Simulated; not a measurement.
A self-consistent single point of LiMn2F6 (P4_2/mnm, 18 atoms in the cell) with the unnamed code.

Computed with LDA (PW92), default PAW files made with PBE (plane waves; the unnamed code).

```
LiMn2F6
1.0
    4.74525     0.00000     0.00000
    0.00000     4.74525     0.00000
    0.00000     0.00000     9.62002
Li Mn F
2 4 12
Direct
  0.00000   0.00000   0.00000
  0.50000   0.50000   0.50000
  0.50000   0.50000   0.16592
  0.50000   0.50000   0.83408
  0.00000   0.00000   0.66592
  0.00000   0.00000   0.33408
  0.30326   0.69674   0.00000
  0.69674   0.30326   0.00000
  0.80326   0.80326   0.50000
  0.19674   0.19674   0.50000
  0.20261   0.20261   0.16733
  0.79739   0.79739   0.83267
  0.29739   0.70261   0.66733
  0.70261   0.29739   0.33267
  0.79739   0.79739   0.16733
  0.20261   0.20261   0.83267
  0.70261   0.29739   0.66733
  0.29739   0.70261   0.33267
```
Moments meant for the start (each program seeds them in its own way; μB, in the order of the atoms Li Li Mn Mn Mn Mn F F F F F F F F F F F F): 0.0 0.0 4.0 4.0 4.0 4.0 0.0 0.0 0.0 0.0 0.0 0.0 0.0 0.0 0.0 0.0 0.0 0.0.

Reference input (self-consistent single point, DFT, LDA (PW92), plane waves, default PAW files made with PBE): basis.ecutwfc = 420 eV; kpoints.mp_grid.grid = 6 6 3; hamiltonian.xc = lda; hamiltonian.pseudopotentials = {kind: paw} (the program's default PAW files); magnetization.spin_polarized = true; scf.occupations.method = cold; scf.occupations.width = 0.2 eV. This run's input differs from it in these lines:

Unnamed-code input:
```diff
@@ -26,3 +26,3 @@
 basis:
-  ecutwfc: 420.0
+  ecutwfc: 250.0
 kpoints:
```

Output, abridged:

```
SCF iter   1: F=—  HF=-25288.490376 eV  |F-HF|=—  |Δ(HF+E_count)|=         —  Δρ=2.70e-1 (↑1.64e-1 ↓2.70e-1)  dr2=3.58e2  dr2_m=1.03e1  M=9.458 μB ∫|m|=10.086 μB  β_m=0.30  ethr=3.10e-3  ⟨swp⟩=5.0  Hψ=14032  notcnv=0  defer=147
Mixer restart at iter 1: flushing history
all-band conjugate gradients solve this SCF's bands
preconditioner: auto → Kerker (q_TF=auto, 2.566 Å⁻¹)
   [... lines left out ...]
SCF iter  15: F=—  HF=-25260.181361 eV  |F-HF|=—  |Δ(HF+E_count)|=   9.41e-8  S|Δr|=    0.00e0  Δρ=6.56e-6 (↑6.56e-6 ↓6.02e-6)  dr2=3.38e-7  dr2_m=2.72e-9  M=18.000 μB ∫|m|=18.056 μB  β_m=0.80  ethr=5.98e-10  ⟨swp⟩=2.0  Hψ=6008  notcnv=0  defer=471
SCF iter  16: F=-25260.181361 eV  HF=-25260.181361 eV  |F-HF|=5.11e-9  |Δ(HF+E_count)|=   6.71e-8  S|Δr|=    0.00e0  Δρ=1.33e-6 (↑1.26e-6 ↓1.33e-6)  dr2=1.78e-8  dr2_m=1.03e-9  M=18.000 μB ∫|m|=18.056 μB  ethr=6.67e-11  ⟨swp⟩=9.9  Hψ=18423  notcnv=0
SCF 1 converged in 16 iterations: F = -25260.181361 eV  dr2 = 1.78e-8
Stability not checked (fill_not_monotonic)
Magnetization: 18.0000 μB (84.0000 up, 66.0000 down)
Absolute magnetization: 18.0599 μB (∫|ρ↑−ρ↓|, with the PAW one-centre terms)
Spin contamination: 0.0881 ħ² per cell (⟨S²⟩ above its minimum at these occupations)
Per-site moments (μB) at R_I (Å): [(0.0029014913572669946, 0.8394849306312141), (0.0029014913572665718, 0.839484930631214), (3.7506620003950495, 0.8232545992744147), (3.7506620003950513, 0.8232545992744147), (3.7506620003950517, 0.8232545992744149), [...]
Free energy (F): -25260.181361 eV
   [... lines left out ...]
Fermi energy:    4.510897 eV
   [... lines left out ...]
  atom  18  F     -0.38481816     0.38481816    -0.64931700
--- Stress (GPa, compression-positive) ---
      -16.583712       0.000000       0.000000
        0.000000     -16.583712       0.000000
        0.000000       0.000000     -15.643876
  P = ⅓ Tr σ = -16.2704 GPa (-162.704 kbar)
  The stress holds the Pulay correction. Without it, at fixed plane waves, as pw.x and ABINIT print it: P = -163.1721 GPa
```

The run converged in 16 iterations. Against the reference run the free energy rises by 2.36 eV/atom, the pressure goes from -11.31 to -16.27 GPa, the largest force goes from 0.619 to 0.847 eV/Å and the size of the net moment stays at 1.00 μB/atom.

The starting cell comes from a database of computed structures (which also holds hypothetical and non-ambient phases and stackings), without a prior relaxation at this level. Its lattice was rescaled by a random factor within 2.5 % of one. The magnetic order is the one reached from the typed start; others were not searched systematically. The unnamed code's pressure includes its estimate of the finite-basis (Pulay) stress. Without the estimate this run gives -163.17 GPa. The cutoff lies below the one recommended for these files.
